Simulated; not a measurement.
A structure of Pd 18R (hccchc) (a stacking that need not occur in nature) off equilibrium:

```xyz
18
Lattice="2.7900 0.0000 0.0000 -1.3950 2.4162 0.0000 0.0000 0.0000 41.0046" Properties=species:S:1:pos:R:3 pbc="T T T"
Pd     0.0000     0.0000     0.0000
Pd     0.0000     3.2216     2.2780
Pd     0.0000     1.6108     4.5561
Pd     0.0000     0.0000     6.8341
Pd     0.0000     3.2216     9.1121
Pd     0.0000     0.0000    11.3902
Pd     0.0000     1.6108    13.6682
Pd     0.0000     0.0000    15.9462
Pd     0.0000     3.2216    18.2243
Pd     0.0000     1.6108    20.5023
Pd     0.0000     0.0000    22.7803
Pd     0.0000     1.6108    25.0584
Pd     0.0000     3.2216    27.3364
Pd     0.0000     1.6108    29.6144
Pd     0.0000     0.0000    31.8925
Pd     0.0000     3.2216    34.1705
Pd     0.0000     1.6108    36.4485
Pd     0.0000     3.2216    38.7266
```

These are PBE (plane waves to 420 eV, PAW) values and carry that method's errors. Scalar-relativistic, without spin–orbit coupling. Its k-point mesh 27×27×3, Fermi–Dirac width 0.1 eV.

Q: What forces act on the atoms (eV/Å, in the order given), and what is the pressure?

A: 
```json
[
 {"atom": "Pd1", "Fx": "0.000", "Fy": "0.000", "Fz": "-0.005"},
 {"atom": "Pd2", "Fx": "0.000", "Fy": "0.000", "Fz": "0.059"},
 {"atom": "Pd3", "Fx": "0.000", "Fy": "0.000", "Fz": "0.000"},
 {"atom": "Pd4", "Fx": "0.000", "Fy": "0.000", "Fz": "-0.059"},
 {"atom": "Pd5", "Fx": "0.000", "Fy": "0.000", "Fz": "0.005"},
 {"atom": "Pd6", "Fx": "0.000", "Fy": "0.000", "Fz": "0.000"},
 {"atom": "Pd7", "Fx": "0.000", "Fy": "0.000", "Fz": "-0.005"},
 {"atom": "Pd8", "Fx": "0.000", "Fy": "0.000", "Fz": "0.059"},
 {"atom": "Pd9", "Fx": "0.000", "Fy": "0.000", "Fz": "0.000"},
 {"atom": "Pd10", "Fx": "0.000", "Fy": "0.000", "Fz": "-0.059"},
 {"atom": "Pd11", "Fx": "0.000", "Fy": "0.000", "Fz": "0.005"},
 {"atom": "Pd12", "Fx": "0.000", "Fy": "0.000", "Fz": "0.000"},
 {"atom": "Pd13", "Fx": "0.000", "Fy": "0.000", "Fz": "-0.005"},
 {"atom": "Pd14", "Fx": "0.000", "Fy": "0.000", "Fz": "0.059"},
 {"atom": "Pd15", "Fx": "0.000", "Fy": "0.000", "Fz": "0.000"},
 {"atom": "Pd16", "Fx": "0.000", "Fy": "0.000", "Fz": "-0.059"},
 {"atom": "Pd17", "Fx": "0.000", "Fy": "0.000", "Fz": "0.005"},
 {"atom": "Pd18", "Fx": "0.000", "Fy": "0.000", "Fz": "0.000"}
]
```

Pressure: 0.23 GPa.
